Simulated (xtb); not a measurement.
xtb 6.7.1, GFN2-xTB: Mn(SH)(k2OAc)(NH3)2 (CC1[O][Mn](<-[NH3])(<-[NH3])([SH])<-[O]=1), charge 0, multiplicity 6, 18 atoms. The geometry is a generated start, not checked to be a minimum at this level.

```yaml
method: GFN2-xTB
"--acc": 1 (default)
"--etemp (K)": 300 (default)
detailed input (--input): "none: ANC optimiser, Lindh (1995) Hessian, microcycle=20, maxdispl=1.0, hlow=0.01 (default)"
basis_functions: 54
valence_electrons: 53
```

```xyz
18

Mn     0.8254     0.0526    -0.5126
S      2.9478     0.6378    -1.3241
H      3.4403     0.3771    -0.1082
C     -1.7686     0.5699     2.5967
C     -0.8557     0.3473     1.4075
O     -1.3329    -0.0277     0.3112
O      0.3845     0.5355     1.5516
H     -1.4635     1.4658     3.1295
H     -2.7982     0.6529     2.2624
H     -1.6771    -0.2775     3.2728
N      0.9629    -2.2918    -0.7396
H      0.4477    -2.6488    -1.5394
H      0.5744    -2.7188     0.0978
H      1.9342    -2.5820    -0.8316
N     -0.2803     1.3199    -2.2176
H     -0.8374     2.0259    -1.7462
H     -0.9055     0.7738    -2.8012
H      0.4022     1.7881    -2.8091
```

Charge 0 and multiplicity 6 are set for this test and not shown to be the ground state. GFN-xTB has no spin term: --uhf 5 sets the occupations alone.

The structure is relaxed from this start with --opt LEVEL for the levels crude, sloppy, loose, lax, normal, tight, vtight, extreme, once each. Up to the end of the extreme run atoms move by at most 1.0 Å along an axis.

Task: Which level is enough to come within 1 meV of the tightest end point?

Result: tight: 62 cycles against 88, ending 0.15 meV above.

```csv
level,cycles,energy above the extreme run (meV),gradient norm (eV/Å)
crude,1,42,0.15
sloppy,1,42,0.15
loose,1,42,0.15
lax,16,18,0.12
normal,49,1.4,0.035
tight,62,0.15,0.025
vtight,79,0.014,0.0030
extreme,88,—,0.0021
```
